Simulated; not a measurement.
## A computed series for PtS2: pressure series

Take PtS2 in the CdI2 type structure (space group P-3m1, No. 164; a = 3.584 Å, c = 4.656 Å; layered, stacked along the Cartesian z axis) as the base.

Cell and atoms are relaxed at each pressure.

Level of theory: PBE-D3(BJ)/PAW, no SOC.

```
change            band gap  shortest interatomic distance     density
----------------  --------  -----------------------------  ----------
base                  zero                       239.5 pm  8.31 g/cm³
pressure −1 GPa    0.25 eV                       239.8 pm  8.05 g/cm³
pressure 0.3 GPa      zero                       239.4 pm  8.37 g/cm³
pressure 0.7 GPa      zero                       239.3 pm         ___
pressure 1.5 GPa      zero                       239.0 pm  8.58 g/cm³
pressure 3 GPa        zero                       238.6 pm  8.77 g/cm³
pressure 5 GPa        zero                       237.9 pm  8.98 g/cm³
pressure 7.5 GPa      zero                       237.2 pm  9.20 g/cm³
pressure 10 GPa       zero                            ___  9.40 g/cm³
```

What belongs in the blanks?


- pressure 0.7 GPa, density: 8.45 g/cm³
- pressure 10 GPa, shortest interatomic distance: 236.5 pm

With Pt present, leaving out spin-orbit coupling can change the band edges. Load acts through the strain it causes; cell and atoms are relaxed under it. Whether these cells are dynamically stable was not tested. No other phases were tried under pressure. All final runs are without spin polarisation. The zero or small gap of PtS2 can change with the level of theory.
